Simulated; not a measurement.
Unnamed-code run on the (001) slab of LaSF (cut from a parent of space group no. 129; 6 atoms in the cell): self-consistent single point.

Level of theory: LDA (PW92), default PAW files made with PBE (plane waves; the unnamed code).

```yaml
crystal:
  lattice:
    - [4.02843, 0.00000, 0.00000]
    - [0.00000, 4.02843, 0.00000]
    - [0.00000, 0.00000, 18.83191]
  atoms:
    - { symbol: La, position: [0.00000, 0.50000, 0.41537] }
    - { symbol: La, position: [0.50000, 0.00000, 0.58462] }
    - { symbol: S, position: [0.50000, 0.00000, 0.37171] }
    - { symbol: S, position: [0.00000, 0.50000, 0.62829] }
    - { symbol: F, position: [0.50000, 0.50000, 0.50000] }
    - { symbol: F, position: [0.00000, 0.00000, 0.50000] }
```

Reference input (self-consistent single point, DFT, LDA (PW92), plane waves, default PAW files made with PBE): basis.ecutwfc = 420 eV; kpoints.mp_grid.grid = 6 6 1; hamiltonian.xc = lda; hamiltonian.pseudopotentials = {kind: paw} (the program's default PAW files); scf.occupations.method = fermi_dirac; scf.occupations.width = 0.05 eV. This run's input differs from it in these lines:

Unnamed-code input:
```diff
@@ -16,3 +16,3 @@
 kpoints:
-  mp_grid: { grid: [6, 6, 1] }
+  mp_grid: { grid: [11, 11, 1] }
 hamiltonian:
```

Output, abridged:

```
SCF iter   1: F=—  HF=-15490.868842 eV  |F-HF|=—  |Δ(HF+E_count)|=         —  Δρ=8.23e-3  dr2=1.66e-1  ethr=1.77e-3  ⟨swp⟩=5.3  Hψ=2678  notcnv=0
all-band conjugate gradients solve this SCF's bands
preconditioner: auto → Resta (q_TF=auto, 2.004 Å⁻¹)
SCF iter   2: F=—  HF=-15490.839724 eV  |F-HF|=—  |Δ(HF+E_count)|=   2.91e-2  Δρ=3.57e-3  dr2=2.05e-2  ethr=3.46e-4  ⟨swp⟩=5.0  Hψ=1626  notcnv=0  defer=9
   [... lines left out ...]
SCF iter   4: F=—  HF=-15490.836817 eV  |F-HF|=—  |Δ(HF+E_count)|=   7.54e-4  Δρ=3.61e-4  dr2=5.43e-4  ethr=6.55e-6  ⟨swp⟩=2.0  Hψ=1068  notcnv=0  defer=9
SCF iter   5: F=—  HF=-15490.836826 eV  |F-HF|=—  |Δ(HF+E_count)|=   8.49e-6  Δρ=7.22e-5  dr2=2.83e-5  ethr=1.13e-6  ⟨swp⟩=2.4  Hψ=1014  notcnv=0  defer=9
SCF iter   6: F=—  HF=-15490.836882 eV  |F-HF|=—  |Δ(HF+E_count)|=   5.57e-5  Δρ=2.61e-5  dr2=3.91e-6  ethr=5.91e-8  ⟨swp⟩=2.4  Hψ=931  notcnv=0  defer=9
SCF iter   7: F=-15490.836884 eV  HF=-15490.836884 eV  |F-HF|=1.72e-8  |Δ(HF+E_count)|=   2.06e-6  Δρ=5.85e-6  dr2=9.98e-8  ethr=2.08e-10  ⟨swp⟩=15.2  Hψ=4594  notcnv=0
SCF 1 converged in 7 iterations: F = -15490.836884 eV  dr2 = 9.98e-8
Free energy (F): -15490.836884 eV
Internal energy: -15490.836884 eV  (E = F + TS)
E sigma→0 (E₀):  -15490.836884 eV
Fermi energy:    0.321302 eV
--- Forces (eV/Å), atoms counted from 1 ---
  atom   1  La     0.00000000     0.00000000     0.62602119
  atom   2  La     0.00000000     0.00000000    -0.62602119
  atom   3  S      0.00000000     0.00000000    -0.05503474
  atom   4  S      0.00000000     0.00000000     0.05503474
  atom   5  F      0.00000000     0.00000000    -0.00000000
  atom   6  F      0.00000000     0.00000000     0.00000000
--- Stress (GPa, compression-positive) ---
       -3.946810       0.000000       0.000000
        0.000000      -3.946810       0.000000
        0.000000       0.000000      -0.906993
  P = ⅓ Tr σ = -2.9335 GPa (-29.335 kbar)
  The stress holds the Pulay correction. Without it, at fixed plane waves, as pw.x and ABINIT print it: P = -3.0438 GPa
```

The run converged in 7 iterations. Against the reference run the free energy is nearly the same (within 1 meV/atom), the largest force stays at 0.626 eV/Å and the gap on the mesh goes from 1.815 to 1.784 eV.

The starting cell comes from a database of computed structures (which also holds hypothetical and non-ambient phases and stackings), without a prior relaxation at this level. The slab is cut from that crystal, and its faces are unrelaxed. Its lattice was rescaled by up to half a per cent. Spin polarisation is off, though cut faces can carry moments; a gap of a slab can lie between surface states.
